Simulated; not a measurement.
# Phonon-limited transport in In (I4/mmm)

Input:

```xyz
1
Lattice="-1.6659 1.6659 2.2133 1.6659 -1.6659 2.2133 1.6659 1.6659 -2.2133" Properties=species:S:1:pos:R:3 pbc="T T T"
In     0.0000     0.0000     0.0000
```

Method: PBEsol, DFPT electron-phonon coupling, linearised Boltzmann equation (plane waves, PAW, scalar-relativistic). Condition of this run: hydrostatic pressure 2 GPa (the target of the relaxation). Cell: relaxed with this functional, without spin-orbit coupling, then loaded as said. It is squashed along c relative to fcc, whereas the known tetragonal phase of indium is stretched along c, so the values below belong to a hypothetical distortion and not to real indium.

The resistivity at 300 K is 6.6 (x), 6.6 (y), 6.8 (z) μΩ·cm and the resistivity at 77 K comes out as 1.53 μΩ·cm. The electron mean free path at 300 K (weighted by the current that each state carries) is 10.8 (x), 10.8 (y), 11.1 (z) nm, the resistivity times mean free path for one path shared by all states (from the Fermi surface's area) comes out as 6.8 (x), 6.8 (y), 7.2 (z) ×10⁻¹⁶ Ω·m² and the electron-phonon coupling λ comes out as 0.81. The transport coupling λ_tr is 0.68 (x), 0.68 (y), 0.65 (z). The logarithmic mean phonon energy comes out as 6.3 meV and the density of states at the Fermi level is 0.21 states/(eV·spin·cell). The Tc for μ* = 0.10 (anisotropic Eliashberg) is 3.5 K. The Tc for μ* = 0.13 (anisotropic Eliashberg) is 2.7 K.

A metal at this level (no band gap). Only scattering by harmonic phonons is included (no impurities, grain boundaries, electron-electron scattering or thermal expansion). Spin-orbit coupling is left out. A finer interpolation of the phonons, through their electronic self-energy, met modes of imaginary frequency, so this squashed cell may be dynamically unstable, and the soft modes, λ and Tc are uncertain. Phonons are therefore only Fourier-interpolated between the q points, which in tests on eleven metals of one or two atoms moved the resistivity by up to 6 %, λ by up to 7 % and the logarithmic mean phonon energy by up to 14 %. The run warned that the eigensolver left some states short of its tolerance. Halving the electron mesh (24x24x24) moves the resistivity by up to 10 % at 300 K, the mean free path by up to 2 %, the coupling by up to 1 %, Tc by up to 1 %. Smearing 0.20 eV; phonons on a 6x6x6 q mesh, which this run doesn't test and which matters most at low temperature. Tc comes from the anisotropic Migdal-Eliashberg equations with μ*, a chosen number, referred to 8.3 meV.
